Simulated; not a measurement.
Consider Sc-vacancy pair (Sc on one host In site, one In site vacant) in zinc-blende InP, charge state -3. Calculation: PBE, PAW (plane waves to 420 eV).

Cell of 64 host sites held at the relaxed PBE lattice; one k-point at (0.250, 0.250, 0.250); Fermi-Dirac width 0.05 eV, spin-restricted; finite-size errors left in. No zero-point or tunnelling terms. PBE gaps are too small, and in this host the defect's levels may merge with the bands. The charge state is imposed; whether it is stable for some Fermi level was not computed. Forms of the defect that were not tried may lie lower.

Barriers: single points on a 2×2×2 k-point mesh shifted by half a step at the bands' geometries (they differ from the bands' own by up to 0.05 eV, and are uncertain by about as much).

Relaxed starting cell (atoms counted from 1):

```
CELL_PARAMETERS angstrom
     11.92000     0.00000     0.00000
      0.00000    11.92000     0.00000
      0.00000     0.00000    11.92000
ATOMIC_POSITIONS crystal
  Sc 0.99962 0.00991 0.01016
  In 0.00656 0.00593 0.49468
  In 0.00619 0.49459 0.00605
  In 0.99041 0.49369 0.49392
  In 0.49962 0.00165 0.00182
  In 0.50043 0.00106 0.49979
  In 0.50037 0.49960 0.00124
  In 0.49758 0.49801 0.49821
  P  0.11036 0.13508 0.36033
  P  0.12457 0.12645 0.87596
  P  0.12353 0.62153 0.37486
  P  0.12378 0.62510 0.87526
  P  0.62651 0.12572 0.37564
  P  0.62526 0.12700 0.87653
  P  0.62426 0.62472 0.37520
  P  0.62542 0.62653 0.87637
  In 0.99912 0.25096 0.74954
  In 0.99915 0.74932 0.25116
  In 0.99754 0.75189 0.75212
  In 0.49928 0.24969 0.24986
  In 0.49908 0.24936 0.74959
  In 0.49912 0.74952 0.24952
  In 0.49894 0.75021 0.75044
  P  0.11033 0.36037 0.13516
  P  0.12350 0.37467 0.62175
  P  0.12456 0.87576 0.12667
  P  0.12385 0.87501 0.62528
  P  0.62642 0.37551 0.12590
  P  0.62433 0.37498 0.62482
  P  0.62534 0.87639 0.12713
  P  0.62540 0.87620 0.62674
  In 0.24476 0.00439 0.25815
  In 0.24839 0.00122 0.75010
  In 0.24115 0.49173 0.24151
  In 0.24719 0.49855 0.74879
  In 0.75629 0.00619 0.24509
  In 0.75166 0.00145 0.75202
  In 0.75544 0.49421 0.25762
  In 0.74961 0.49968 0.75061
  P  0.37215 0.12543 0.12558
  P  0.37344 0.12581 0.62392
  P  0.37348 0.62383 0.12600
  P  0.37406 0.62479 0.62500
  P  0.88486 0.13491 0.13503
  P  0.87478 0.12556 0.62355
  P  0.87471 0.62334 0.12583
  P  0.87474 0.62574 0.62590
  In 0.24470 0.25810 0.00450
  In 0.24116 0.24134 0.49184
  In 0.24840 0.74992 0.00143
  In 0.24727 0.74859 0.49873
  In 0.75622 0.24486 0.00652
  In 0.75552 0.25728 0.49450
  In 0.75170 0.75179 0.00159
  In 0.74960 0.75050 0.49986
  P  0.37113 0.37385 0.37402
  P  0.37516 0.37594 0.87466
  P  0.37513 0.87460 0.37611
  P  0.37427 0.87600 0.87618
  P  0.88593 0.36218 0.36251
  P  0.87484 0.37596 0.87689
  P  0.87494 0.87672 0.37619
  P  0.87885 0.88073 0.88093
```
Cell charge -3.

End state 1 differs by these moves (Å; atoms that move under 0.08 Å are left out):

```tsv
atom	element	Δx	Δy	Δz
1	Sc	-0.04	-0.06	-0.04
2	In	-0.19	-0.18	-0.02
3	In	-0.10	0.07	-0.06
4	In	0.07	0.05	0.06
5	In	0.09	-0.10	0.09
6	In	0.05	0.07	-0.06
9	P	0.12	-0.14	0.17
13	P	0.11	-0.19	-0.19
18	In	-0.07	0.05	0.09
20	In	0.06	-0.08	0.08
22	In	0.10	0.11	-0.06
24	P	0.16	0.17	-0.11
30	P	0.20	0.20	0.20
32	In	0.05	-0.07	-0.09
34	In	0.10	0.10	0.10
36	In	2.81	2.83	-0.03
38	In	-0.08	0.06	-0.09
44	P	-0.23	-0.24	-0.07
48	In	0.05	-0.11	-0.05
49	In	0.07	0.07	0.08
53	In	-0.18	-0.19	-0.03
54	In	-0.11	0.08	0.08
55	In	0.07	0.06	-0.07
60	P	-0.16	0.12	0.14
62	P	-0.18	0.10	-0.18
```

**Question.** Estimate the forward and backward barriers to end state 1 that PBE, PAW returns for this input.

**Answer.** forward 1.47 eV, backward 1.47 eV; at the saddle point atom 36 has neighbours P at 2.49, P at 2.83, P at 2.84, P at 2.97, P at 2.99 Å. The saddle point's order was not checked.

End state 2 differs by these moves (Å; atoms that move under 0.08 Å are left out):

| atom | element | Δx | Δy | Δz |
|---|---|---|---|---|
| 1 | Sc | 0.11 | 0.00 | -0.11 |
| 2 | In | -0.07 | -0.05 | 0.07 |
| 4 | In | 0.12 | 0.07 | 0.09 |
| 5 | In | -0.07 | 0.05 | 0.07 |
| 7 | In | -0.09 | -0.07 | -0.12 |
| 9 | P | 0.17 | -0.12 | 0.15 |
| 10 | P | 0.11 | 0.10 | 0.12 |
| 17 | In | 0.08 | -0.07 | 0.09 |
| 20 | In | -0.10 | -0.10 | -0.09 |
| 21 | In | -0.07 | 0.09 | 0.08 |
| 24 | P | 0.28 | 0.00 | -0.28 |
| 32 | In | 0.15 | 0.00 | -0.15 |
| 33 | In | -0.05 | 0.06 | 0.08 |
| 35 | In | 0.11 | -0.05 | 0.09 |
| 36 | In | -0.08 | -0.06 | 0.05 |
| 38 | In | -0.09 | 0.05 | -0.11 |
| 40 | P | -0.15 | 0.12 | -0.17 |
| 44 | P | -0.12 | -0.10 | -0.11 |
| 48 | In | -2.87 | 0.00 | 2.87 |
| 49 | In | 0.09 | 0.10 | 0.10 |
| 52 | In | -0.09 | 0.07 | -0.08 |
| 53 | In | -0.08 | -0.09 | 0.07 |
| 57 | P | -0.16 | -0.16 | 0.15 |
| 60 | P | -0.15 | 0.16 | 0.16 |

**Question.** What forward and backward barriers to end state 2 does PBE, PAW give?

**Answer.** forward 1.47 eV, backward 1.47 eV; at the saddle point atom 48 has neighbours P at 2.49, P at 2.77, P at 2.84, P at 3.08, P at 3.14 Å. The saddle point's order was not checked.
